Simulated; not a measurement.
**Input and output of a self-consistent single point for ZrC (I4mm, 2 atoms in the cell) (unnamed code)**

Computed with PBE (plane waves, PAW; the unnamed code).

The input file:

Unnamed-code input:
```yaml
# ZrC
crystal:
  lattice:
    - [0.000000, 2.357050, 2.357050]
    - [2.357050, 0.000000, 2.357050]
    - [2.357050, 2.357050, 0.000000]
  atoms:
    - { symbol: Zr, position: [0.010606, 0.010606, -0.010606] }
    - { symbol: C, position: [0.500000, 0.500000, 0.500000] }
basis:
  ecutwfc: 420.0
kpoints:
  mp_grid: { grid: [12, 12, 12] }
hamiltonian:
  xc: pbe
  pseudopotentials: { kind: paw }
scf:
  occupations: { method: fermi_dirac, width: 0.1 }
output:
  forces: true
  eigenvalues: true
  stress: true
```

Output (repeated stretches shortened):

```
WARN dft: RAYON_NUM_THREADS=1 ignored (pool sized by the plan → 1); use --threads N
Pseudopotentials: kind: paw
Pseudopotential: Zr, paw, valence charge 12
Pseudopotential: C, paw, valence charge 4
Crystal: 2 atoms, lattice volume = 26.190 Å³
Basis set: ecut = 420 eV, 531 PW (Γ), exchange–correlation on 48×48×48 points (8 copies of the dense FFT grid, shifted against one another)
Bands: 12, of which v1, the nominal top of the filled ones, is band 8 counted from 1 (7 counted from 0)
Symmetry: 8 space group operations
Space group: I4mm (ITA 107), of the structure as read, at distance tolerance 3.0e-5 Å
k-points: 163 of 1728 (time reversal used)
Initial density: superposition of atomic densities (neutral atoms: chi_scale 0, normalization atom), corrected by the library's trained network
Initial wavefunctions: pseudopotential atomic-orbital guess
Eigensolver: davidson
Functional: x = pbe(κ = 0.804, μ = 0.2195149727645171), c = pbe(β = 0.06672455060314922)
SCF iter   1: F=—  HF=-4436.492302 eV  |F-HF|=—  |Δ(HF+E_count)|=         —  Δρ=1.50e-3  dr2=6.01e-4  ethr=1.77e-3  ⟨swp⟩=5.0  Hψ=9815  notcnv=0
all-band conjugate gradients solve this SCF's bands
preconditioner: auto → none
SCF iter   2: F=—  HF=-4436.491894 eV  |F-HF|=—  |Δ(HF+E_count)|=   4.08e-4  Δρ=8.75e-4  dr2=2.27e-4  ethr=3.76e-6  ⟨swp⟩=2.5  Hψ=4318  notcnv=0
SCF iter   3: F=—  HF=-4436.491880 eV  |F-HF|=—  |Δ(HF+E_count)|=   1.44e-5  Δρ=2.68e-4  dr2=1.62e-5  ethr=1.42e-6  ⟨swp⟩=2.0  Hψ=2499  notcnv=0
SCF iter   4: F=—  HF=-4436.491873 eV  |F-HF|=—  |Δ(HF+E_count)|=   7.17e-6  Δρ=8.66e-5  dr2=1.61e-6  ethr=1.01e-7  ⟨swp⟩=2.1  Hψ=3131  notcnv=0
iter 5 did not close the SCF: its close was put off for the readings that it lacked (scf_convergence_deferred on its scf_iter line)
SCF iter   5: F=-4436.491872 eV  HF=-4436.491872 eV  |F-HF|=9.40e-10  |Δ(HF+E_count)|=   5.20e-7  Δρ=1.04e-5  dr2=1.52e-8  ethr=1.00e-8  ⟨swp⟩=2.0  Hψ=3243  notcnv=0
SCF iter   6: F=-4436.491872 eV  HF=-4436.491872 eV  |F-HF|=3.85e-9  |Δ(HF+E_count)|=   8.33e-9  Δρ=5.08e-6  dr2=5.16e-9  ethr=9.48e-11  ⟨swp⟩=2.0  Hψ=6717  notcnv=0
SCF 1 converged in 6 iterations: F = -4436.491872 eV  dr2 = 5.16e-9
SCF converged after 6 iterations
Free energy (F): -4436.491872 eV
Harris-Foulkes:  -4436.491872 eV  (|F-HF|=3.85e-9)
Internal energy: -4436.481447 eV  (E = F + TS)
E sigma→0 (E₀):  -4436.486660 eV
Entropy (-TS):   -0.010425 eV (-5.212 meV/atom)
Fermi energy:    14.741666 eV
--- Per-component energies (eV) ---
  E_band       = -51.215251
  E_kinetic    = 422.027122
  E_local      = -599.545130  (includes V_loc(G=0)·N_el)
  E_nonlocal   = 104.376135
  E_hartree    = 179.938951
  E_xc         = -211.272524
  E_vxc        = -252.561228  (∫ρ·V_xc dr)
  E_paw        = -3051.977269  (= ΣΔE_a)
  E_vpaw       = -85.388962  (= ΣTr[D̂ρ^β])
  E_aug_tail   = 0.000036  (compensation charges beyond the density's cutoff)
  E_ewald      = -1280.028768
  E_smearing   = -0.010425  (= −TS)
  E_closure    = 0.000000  (closes the sum)
  Σ components = -4436.491872   (vs F -4436.491872, Δ=0.00e0)
--- Forces (eV/Å), atoms counted from 1 ---
  atom   1  Zr     0.00000000     0.00000000    -0.33255363
  atom   2  C      0.00000000     0.00000000     0.33252629
  max |Σ_I F_I| component: 2.73e-5 eV/Å
--- Stress (GPa, compression-positive) ---
       -0.747127       0.000000       0.000000
        0.000000      -0.747127       0.000000
        0.000000      -0.000000      -0.113923
  P = ⅓ Tr σ = -0.5361 GPa (-5.361 kbar)
  The stress holds the Pulay correction. Without it, at fixed plane waves, as pw.x and ABINIT print it: P = -0.7352 GPa
--- Band table (eV; the first three rows and the last of 163) ---
  k-point 0: bands = ["-33.4135", "-11.1323", "-11.1323", "-11.1323", "3.4437", "15.4334", "15.4334", "15.5773", "15.8098", "16.0347", "16.0347", "17.5058"]
  k-point 1: bands = ["-33.4070", "-11.1919", "-11.1375", "-11.1374", "3.5990", "14.5125", "14.8149", "14.9144", "16.0827", "16.1427", "16.5146", "18.3386"]
  k-point 2: bands = ["-33.3893", "-11.3514", "-11.1517", "-11.1516", "4.0376", "13.2613", "13.8282", "13.8705", "16.5535", "16.5756", "16.9947", "19.8276"]
  k-point 162: bands = ["-33.2836", "-11.8425", "-11.4074", "-11.4074", "4.6138", "12.6537", "12.9865", "14.7686", "14.7686", "19.1233", "20.3167", "20.3167"]
```

The run converged in 6 iterations.

The starting cell has typed, rounded lattice constants, without a prior relaxation at this level. Its lattice was rescaled by up to half a per cent. One atom was moved a little off its site on purpose. The unnamed code's pressure includes its estimate of the finite-basis (Pulay) stress.
